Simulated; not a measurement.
Step 2 of the relaxation of Mo vacancy + Ti on the Mo site in bcc Mo, charge 0: positions (Å) and forces (eV/Å). Level of theory: PBE, PAW (plane waves to 420 eV). 4×4×4 shifted k-points, no spin polarisation. The relaxation began from host sites. No random moves were made, so the site's symmetry is held.

```
53
Lattice="9.4825 0.0000 0.0000 0.0000 9.4825 0.0000 0.0000 0.0000 9.4825" Properties=species:S:1:pos:R:3:forces:R:3 pbc="T T T"
Ti     1.5039     1.5039     1.5039    0.2682    0.2682    0.2682
Mo    -0.0461    -0.0461     3.1643    0.4586    0.4586    0.1012
Mo     1.5670     1.5670     4.6988    0.1686    0.1686    0.3002
Mo     0.0087     0.0087     6.3892   -0.1041   -0.1041   -0.3248
Mo     1.5476     1.5476     7.9724    0.3674    0.3674   -0.6883
Mo    -0.0461     3.1643    -0.0461    0.4586    0.1012    0.4586
Mo     1.5670     4.6988     1.5670    0.1686    0.3002    0.1686
Mo    -0.0117     3.1552     3.1552    0.2261    0.0049    0.0049
Mo     1.5446     4.7488     4.7488    0.3225   -0.0658   -0.0658
Mo     0.0103     3.1302     6.3453   -0.0805    0.3332   -0.3252
Mo     1.5685     4.7538     7.9080    0.1512   -0.0761   -0.0968
Mo     0.0087     6.3892     0.0087   -0.1041   -0.3248   -0.1041
Mo     1.5476     7.9724     1.5476    0.3674   -0.6883    0.3674
Mo     0.0103     6.3453     3.1302   -0.0805   -0.3252    0.3332
Mo     1.5685     7.9080     4.7538    0.1512   -0.0968   -0.0761
Mo     0.0062     6.3450     6.3450    0.0237   -0.2335   -0.2335
Mo     1.5343     7.9340     7.9340    0.3679   -0.2679   -0.2679
Mo     3.1643    -0.0461    -0.0461    0.1012    0.4586    0.4586
Mo     4.6988     1.5670     1.5670    0.3002    0.1686    0.1686
Mo     3.1552    -0.0117     3.1552    0.0049    0.2261    0.0049
Mo     4.7488     1.5446     4.7488   -0.0658    0.3225   -0.0658
Mo     3.1302     0.0103     6.3453    0.3332   -0.0805   -0.3252
Mo     4.7538     1.5685     7.9080   -0.0761    0.1512   -0.0968
Mo     3.1552     3.1552    -0.0117    0.0049    0.0049    0.2261
Mo     4.7488     4.7488     1.5446   -0.0658   -0.0658    0.3225
Mo     3.1721     3.1721     3.1721   -0.0100   -0.0100   -0.0100
Mo     4.7270     4.7270     4.7270    0.0809    0.0809    0.0809
Mo     3.1331     3.1331     6.3521    0.2991    0.2991   -0.2210
Mo     4.7357     4.7357     7.9363    0.0295    0.0295   -0.4238
Mo     3.1302     6.3453     0.0103    0.3332   -0.3252   -0.0805
Mo     4.7538     7.9080     1.5685   -0.0761   -0.0968    0.1512
Mo     3.1331     6.3521     3.1331    0.2991   -0.2210    0.2991
Mo     4.7357     7.9363     4.7357    0.0295   -0.4238    0.0295
Mo     3.1443     6.3442     6.3442    0.1963   -0.2302   -0.2302
Mo     4.7388     7.9125     7.9125   -0.0017   -0.1867   -0.1867
Mo     6.3892     0.0087     0.0087   -0.3248   -0.1041   -0.1041
Mo     7.9724     1.5476     1.5476   -0.6883    0.3674    0.3674
Mo     6.3453     0.0103     3.1302   -0.3252   -0.0805    0.3332
Mo     7.9080     1.5685     4.7538   -0.0968    0.1512   -0.0761
Mo     6.3450     0.0062     6.3450   -0.2335    0.0237   -0.2335
Mo     7.9340     1.5343     7.9340   -0.2679    0.3679   -0.2679
Mo     6.3453     3.1302     0.0103   -0.3252    0.3332   -0.0805
Mo     7.9080     4.7538     1.5685   -0.0968   -0.0761    0.1512
Mo     6.3521     3.1331     3.1331   -0.2210    0.2991    0.2991
Mo     7.9363     4.7357     4.7357   -0.4238    0.0295    0.0295
Mo     6.3442     3.1443     6.3442   -0.2302    0.1963   -0.2302
Mo     7.9125     4.7388     7.9125   -0.1867   -0.0017   -0.1867
Mo     6.3450     6.3450     0.0062   -0.2335   -0.2335    0.0237
Mo     7.9340     7.9340     1.5343   -0.2679   -0.2679    0.3679
Mo     6.3442     6.3442     3.1443   -0.2302   -0.2302    0.1963
Mo     7.9125     7.9125     4.7388   -0.1867   -0.1867   -0.0017
Mo     6.3450     6.3450     6.3450   -0.2267   -0.2267   -0.2267
Mo     7.9340     7.9340     7.9340   -0.2826   -0.2826   -0.2826
```

The cell's energy here lies 0.38 eV above the relaxed end, reached after 6 steps.
